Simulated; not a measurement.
## TlBr: response to strain

The parent structure is TlBr in the CsCl type structure (space group Pm-3m, No. 221; a = 3.915 Å). Axes: x, y, z lie along the cube axes.

Strains are applied to the cell and any free atomic positions relax.

The values are results of PBEsol, PAW, 420 eV (without spin-orbit coupling), not measurements.

Notes on the quantities. energy relative to the base: free energy F.

| case | energy relative to the base | band gap | electron mass | volume per atom | hole mass |
|---|---|---|---|---|---|
| base | 0 meV/atom | 1.59 eV | 0.14 mₑ along k, 0.20 mₑ across (at X) | 29.99 Å³ | 0.20 mₑ along k, 0.43 mₑ across (at X) |
| uniaxial strain ε_zz = −2.50 % | +2.6 meV/atom | 1.38 eV | 0.12 mₑ along k, 0.20 mₑ across (at X) | 29.24 Å³ | 0.37 mₑ along x, 0.18 mₑ along y, 0.47 mₑ along z (at X) |
| uniaxial strain ε_zz = −2.00 % | +1.7 meV/atom | 1.43 eV | 0.13 mₑ along k, 0.20 mₑ across (at X) | 29.39 Å³ | 0.38 mₑ along x, 0.18 mₑ along y, 0.46 mₑ along z (at X) |
| uniaxial strain ε_zz = −0.50 % | +0.1 meV/atom | 1.55 eV | 0.13 mₑ along k, 0.20 mₑ across (at X) | 29.84 Å³ | 0.19 mₑ along k, 0.43 mₑ across (at X) |
| uniaxial strain ε_zz = +0.50 % | +0.1 meV/atom | 1.58 eV | 0.14 mₑ along k, 0.20 mₑ across (at X) | 30.14 Å³ | 0.20 mₑ along k, 0.43 mₑ across (at X) |
| uniaxial strain ε_zz = +1.00 % | +0.4 meV/atom | 1.58 eV | 0.14 mₑ along k, 0.21 mₑ across (at X) | 30.29 Å³ | 0.21 mₑ along k, 0.44 mₑ across (at X) |
| uniaxial strain ε_zz = +1.50 % | +0.9 meV/atom | 1.57 eV | 0.14 mₑ along k, 0.21 mₑ across (at X) | 30.44 Å³ | 0.21 mₑ along k, 0.44 mₑ across (at X) |
| uniaxial strain ε_zz = +2.00 % | +1.6 meV/atom | 1.56 eV | 0.14 mₑ along k, 0.21 mₑ across (at X) | 30.59 Å³ | 0.21 mₑ along k, 0.45 mₑ across (at X) |
| uniaxial strain ε_zz = +2.50 % | +2.5 meV/atom | 1.56 eV | 0.14 mₑ along k, 0.21 mₑ across (at X) | 30.74 Å³ | 0.22 mₑ along k, 0.45 mₑ across (at X) |
| uniaxial strain ε_zz = +3.00 % | +3.5 meV/atom | 1.55 eV | 0.14 mₑ along k, 0.21 mₑ across (at X) | 30.89 Å³ | 0.22 mₑ along k, 0.46 mₑ across (at X) |

With Tl present, leaving out spin-orbit coupling can change the band edges. Effective masses come from finite differences of ±0.01 Å⁻¹. Along k means along the line from Γ to the band edge. No phonon test of stability was made.
